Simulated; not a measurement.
This input is the reference run, MgSe in the rock salt structure (space group Fm-3m, No. 225), computed with PBE, no spin-orbit coupling:

Input:
```yaml
crystal:
  lattice:
    - [0, 2.7540214161, 2.7540214161]
    - [2.7540214161, 0, 2.7540214161]
    - [2.7540214161, 2.7540214161, 0]
  atoms:
    - { symbol: Mg, position: [0, 0, 0] }
    - { symbol: Se, position: [0.5, 0.5, 0.5] }
basis: { ecutwfc: 420, ecutrho_ratio: 4, xc_grid: 2, fft_grid_basis: typed }
kpoints: { mp_grid: { grid: [10, 10, 10] } }
hamiltonian:
  xc: pbe
  dispersion: none
  pseudopotentials: { kind: paw }
scf: { occupations: { method: fermi_dirac, width: 0.05 }, convergence: { dr2_threshold: 0.0000000002 } }
output: { forces: true, stress: true }
checkpoint: { write: state.ck, write_every: 1000 }
```

Problem. Write the input for this change: uniaxial strain ε_zz = +1.00 %, all other strain components held at zero; the atoms relax in the strained cell.

Solution. 
Input:
```yaml
crystal:
  lattice:
    - [0, 2.7540214161, 2.7815616303]
    - [2.7540214161, 0, 2.7815616303]
    - [2.7540214161, 2.7540214161, 0]
  atoms:
    - { symbol: Mg, position: [0, 0, 0] }
    - { symbol: Se, position: [0.5, 0.5, 0.5] }
basis: { ecutwfc: 420, ecutrho_ratio: 4, xc_grid: 2, fft_grid_basis: typed }
kpoints: { mp_grid: { grid: [10, 10, 10] } }
hamiltonian:
  xc: pbe
  dispersion: none
  pseudopotentials: { kind: paw }
scf: { occupations: { method: fermi_dirac, width: 0.05 }, convergence: { dr2_threshold: 0.0000000002 } }
relax: { f_tol: 0.005, max_steps: 50 }
output: { forces: true, stress: true }
checkpoint: { write: state.ck, write_every: 1000 }
```
This is the input that was run.

Whether these cells are dynamically stable was not tested.
